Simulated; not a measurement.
**Antifluorite Li2S**

Calculation: HSE06 (plane waves, PAW).

Run with plane-wave cutoff 460 eV, 8×8×8 k mesh, Fermi–Dirac smearing 0.01 eV, scalar-relativistic PAW data made under PBE.

Cell: measured lattice: a = b = c = 5.710 Å, α = β = γ = 90.00°.

- band gap = 4.34 eV (on the SCF k mesh) (indirect)
- smallest direct gap on the k points sampled = 5.29 eV

Note: cell and atoms aren't relaxed at this level (pressure -0.8 GPa).

Computed values are for the static lattice.

It cost very roughly 70 core-seconds of CPU time.
